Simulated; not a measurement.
Start of a relaxation of (Zr,W)N alloy cell W3ZrN4 (rock salt start), prepared with a machine-learned potential:

```yaml
crystal:
  lattice:
    - [0.00035, 4.43856, 4.43775]
    - [4.43856, 0.00035, 4.43775]
    - [4.43891, 4.43891, 0.00000]
  atoms:
    - { symbol: W, position: [0.00000, 0.00000, 0.00000] }
    - { symbol: W, position: [0.00000, 0.00000, 0.50000] }
    - { symbol: W, position: [0.00000, 0.50000, 0.00000] }
    - { symbol: W, position: [0.00000, 0.50000, 0.50000] }
    - { symbol: Zr, position: [0.50000, 0.00000, 0.00000] }
    - { symbol: Zr, position: [0.50000, 0.00000, 0.50000] }
    - { symbol: W, position: [0.50000, 0.50000, 0.00000] }
    - { symbol: W, position: [0.50000, 0.50000, 0.50000] }
    - { symbol: N, position: [0.23734, 0.26266, 0.25000] }
    - { symbol: N, position: [0.23734, 0.26266, 0.75000] }
    - { symbol: N, position: [0.24172, 0.74172, 0.25828] }
    - { symbol: N, position: [0.24172, 0.74172, 0.75828] }
    - { symbol: N, position: [0.75828, 0.25828, 0.24172] }
    - { symbol: N, position: [0.75828, 0.25828, 0.74172] }
    - { symbol: N, position: [0.76266, 0.73734, 0.25000] }
    - { symbol: N, position: [0.76266, 0.73734, 0.75000] }
```

These are PBE (plane waves to 420 eV, PAW) values and carry that method's errors. Spin–orbit coupling is left out. Its k-point mesh 5×5×5, Fermi–Dirac width 0.05 eV.

Held fixed: nothing of the cell; free forces relaxed under 0.03 eV/Å.

Task: What does it relax into, and how much energy is released?

Result: The energy falls by 0.724 eV, and the end has space group Cmmm, which the start had and the run cannot lower.

```yaml
crystal:
  lattice:
    - [0.40385, 4.45193, 4.33945]
    - [4.45193, 0.40385, 4.33945]
    - [4.85578, 4.85578, 0.00000]
  atoms:
    - { symbol: W, position: [0.00000, 0.00000, 0.00000] }
    - { symbol: W, position: [0.00000, 0.00000, 0.50000] }
    - { symbol: W, position: [0.00000, 0.50000, 0.00000] }
    - { symbol: W, position: [0.00000, 0.50000, 0.50000] }
    - { symbol: Zr, position: [0.50000, 0.00000, 0.00000] }
    - { symbol: Zr, position: [0.50000, 0.00000, 0.50000] }
    - { symbol: W, position: [0.50000, 0.50000, 0.00000] }
    - { symbol: W, position: [0.50000, 0.50000, 0.50000] }
    - { symbol: N, position: [0.23352, 0.26648, 0.25000] }
    - { symbol: N, position: [0.23352, 0.26648, 0.75000] }
    - { symbol: N, position: [0.24427, 0.74427, 0.25573] }
    - { symbol: N, position: [0.24427, 0.74427, 0.75573] }
    - { symbol: N, position: [0.75573, 0.25573, 0.24427] }
    - { symbol: N, position: [0.75573, 0.25573, 0.74427] }
    - { symbol: N, position: [0.76648, 0.73352, 0.25000] }
    - { symbol: N, position: [0.76648, 0.73352, 0.75000] }
```
